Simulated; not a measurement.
Start of a relaxation of 3C silicon carbide (0 0 1) on zinc-blende GaSb (0 0 1) (film strained to the substrate, started from cuts of the bulks and a machine-learned relaxation; slabs Ga6Sb5 and C10Si12, which can lie off the formulas), prepared with a machine-learned potential:

```
CELL_PARAMETERS angstrom
      4.39298     0.00000    -0.01355
      0.00000     4.39298     0.04615
     -1.92656     0.32563    30.05275
ATOMIC_POSITIONS crystal
  Ga 0.01977 0.03650 0.12756
  Ga 0.46500 0.69110 0.02398
  Ga 0.13458 0.98550 0.33500
  Ga 0.58310 0.50317 0.23070
  Ga 0.16021 0.92776 0.54296
  Ga 0.68163 0.46775 0.43898
  Sb 0.97876 0.54715 0.07459
  Sb 0.10726 0.49369 0.28290
  Sb 0.54349 0.01301 0.17862
  Sb 0.20339 0.44204 0.49237
  Sb 0.65871 0.97507 0.38760
  C  0.27441 0.26884 0.64379
  C  0.77252 0.76549 0.64368
  C  0.34107 0.24682 0.78914
  C  0.84080 0.74666 0.78911
  C  0.80673 0.25580 0.71644
  C  0.30633 0.75665 0.71667
  C  0.40886 0.22390 0.93431
  C  0.90818 0.72395 0.93437
  C  0.87508 0.23691 0.86172
  C  0.37531 0.73637 0.86159
  Si 0.53670 0.00800 0.68099
  Si 0.04323 0.51478 0.68104
  Si 0.94905 0.08267 0.60938
  Si 0.56283 0.46804 0.60925
  Si 0.60859 0.99237 0.82518
  Si 0.10785 0.49185 0.82519
  Si 0.07334 0.00270 0.75304
  Si 0.57485 0.50099 0.75294
  Si 0.72202 0.01659 0.96947
  Si 0.12586 0.41657 0.96920
  Si 0.14288 0.97778 0.89714
  Si 0.63934 0.48356 0.89720
```

These are PBE (plane waves to 420 eV, PAW) values and carry that method's errors. Spin–orbit coupling is left out; the runs are not spin-polarised. Its k-point mesh 5×5×1, Fermi–Dirac width 0.05 eV.

Held fixed: cell quantities a, b, gamma; free forces relaxed under 0.04 eV/Å.

What does it relax into, and how much energy is released?

The energy falls by 0.769 eV, and the end has space group P1.

```
CELL_PARAMETERS angstrom
      4.39292     0.00030    -0.02670
      0.00051     4.39042     0.15705
     -2.01596     1.08206    30.22402
ATOMIC_POSITIONS crystal
  Ga 0.01427 0.07786 0.13227
  Ga 0.46104 0.63274 0.02540
  Ga 0.11729 0.97418 0.33860
  Ga 0.56590 0.52579 0.23549
  Ga 0.22248 0.86736 0.54891
  Ga 0.66915 0.42274 0.44190
  Sb 0.98861 0.60344 0.08075
  Sb 0.09167 0.49975 0.28705
  Sb 0.54025 0.05125 0.18416
  Sb 0.19500 0.39537 0.49346
  Sb 0.64296 0.94852 0.38994
  C  0.26894 0.32161 0.64137
  C  0.76995 0.82074 0.64332
  C  0.34187 0.25012 0.78706
  C  0.84199 0.75001 0.78731
  C  0.80546 0.28581 0.71425
  C  0.30595 0.78530 0.71523
  C  0.41405 0.17938 0.93104
  C  0.91497 0.67847 0.93301
  C  0.87845 0.21426 0.86013
  C  0.37791 0.71470 0.85914
  Si 0.53265 0.05007 0.67849
  Si 0.04244 0.55669 0.67847
  Si 0.95093 0.12780 0.60654
  Si 0.55220 0.54985 0.60656
  Si 0.61026 0.98349 0.82343
  Si 0.10985 0.48103 0.82343
  Si 0.07256 0.01800 0.75096
  Si 0.57505 0.51759 0.75097
  Si 0.72131 0.96200 0.96785
  Si 0.14345 0.36064 0.96780
  Si 0.14974 0.94174 0.89591
  Si 0.64310 0.45172 0.89590
```
